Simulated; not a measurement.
The parent structure is BaTiO$_{3}$ in the cubic perovskite structure (space group Pm-3m, No. 221; a = 4.0192 Å). Axes: x, y, z lie along the cube axes.

The values are results of PBE, spin-orbit coupling left out, not measurements.

Base values:

The pressure is 0.00 GPa and the shortest interatomic distance is 2.010 Å.

It is then changed as follows: biaxial strain +1.50 %, plane normal [111], relaxed out of plane (Cartesian); in-plane vectors clamped, the third vector and the atoms free.

What happens to the electron mass?

The electron mass is 0.73 mₑ out of plane, 0.57 mₑ in plane (at Γ).

Predict the new energy relative to the base.

The energy goes up by 6.4 meV/atom.

Predict the new pressure.

The pressure (mean of the normal stresses, compression positive) goes from zero to -3.42 GPa.

How does this affect the shortest interatomic distance?

The shortest interatomic distance goes up by 0.015 Å to 2.025 Å.

The levels and masses belong to the bands next to the band gap. Effective masses come from finite differences of ±0.01 Å⁻¹. Stability against distortions was not tested. All final runs are without spin polarisation. Many cubic perovskites are stable only at high temperature; tilts and polar distortions were not tested. This is not the structure that BaTiO3 has at room temperature and ambient pressure.
